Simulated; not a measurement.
rock salt AgCl, (001) cell, strained to NaCl (held in plane at the lattice of NaCl): strain +1.52 and +1.52 % in plane, -2.03 % along the normal after relaxing.

```yaml
crystal:
  lattice:
    - [4.02854, 0.00000, 0.00000]
    - [0.00000, 4.02854, 0.00000]
    - [0.00000, 0.00000, 5.49799]
  atoms:
    - { symbol: Ag, position: [0.00000, 0.00000, 0.00000] }
    - { symbol: Cl, position: [0.50000, 0.50000, 0.00000] }
    - { symbol: Ag, position: [0.50000, 0.50000, 0.50000] }
    - { symbol: Cl, position: [0.00000, 0.00000, 0.50000] }
```

Values marked by level come from PBE (plane waves to 420 eV, PAW); r2SCAN (plane waves to 500 eV, PAW); PBE with spin-orbit coupling (plane waves to 420 eV, PAW); HSE06 (plane waves to 420 eV, PAW). Geometries and values that name no level are of the first. Values not marked SOC have no spin–orbit coupling; PBE gaps are too small against experiment. Its k-point mesh 8×8×6, Fermi–Dirac width 0.01 eV. HSE06 ran on meshes of its own (5×5×4); its edges and gaps are taken over the mesh and over extra points off it, mostly where PBE has its edges.

All levels ran on one geometry.

```
level     mesh  gap (eV)  valence edge over the mean potential (eV)  conduction edge (eV)
-------  -----  --------  -----------------------------------------  --------------------
PBE      8×8×6      0.83                                       1.71                  2.55
r2SCAN   8×8×6      1.38                                       1.40                  2.78
HSE06    5×5×4         ?                                          ?                     ?
PBE+SOC  8×8×6      0.81                                       1.74                  2.55
```

Task: Some entries are withheld; supply them.

Result: 
- HSE06, gap (eV): 2.33
- HSE06, valence edge over the mean potential (eV): 0.69
- HSE06, conduction edge (eV): 3.01
